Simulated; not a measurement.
System: cubic perovskite BaLiF3. Method: PBEsol (PAW).

Numerical settings: plane-wave cutoff 520 eV, 8×8×8 k mesh, Fermi–Dirac smearing 0.01 eV, scalar-relativistic PAW data made under PBE.

Cell (relaxed at this level):

BaLiF3 has the cubic space group Pm-3m (No. 221), the cubic perovskite structure, Pearson symbol cP5. Cell: a = 3.9585 Å, b = 3.9585 Å, c = 3.9585 Å, α = 90.00°, β = 90.00°, γ = 90.00°. Ba on 1a is surrounded by 12 F at 2.799 Å (cuboctahedral). Li on 1b is coordinated by 6 F at 1.979 Å (octahedral). F on 3c is surrounded by 2 Li at 1.979 Å and 4 Ba at 2.799 Å (octahedral). (Neighbours: up to the widest gap in distance over summed covalent radii, below 1.35, at either atom; cation-cation and far metal-metal contacts left out.)

Q: Estimate the bulk modulus, band gap and pressure derivative B′ of the bulk modulus that the calculation returns.

A: 
- bulk modulus = 78.2 GPa
- band gap = 6.62 eV
- pressure derivative B′ of the bulk modulus = 4.8

Note: the relaxation could not lower the start's symmetry, so the cell can be a saddle point above a distorted one.

Spin–orbit coupling is not included.

Static lattice: no zero-point or thermal effects.
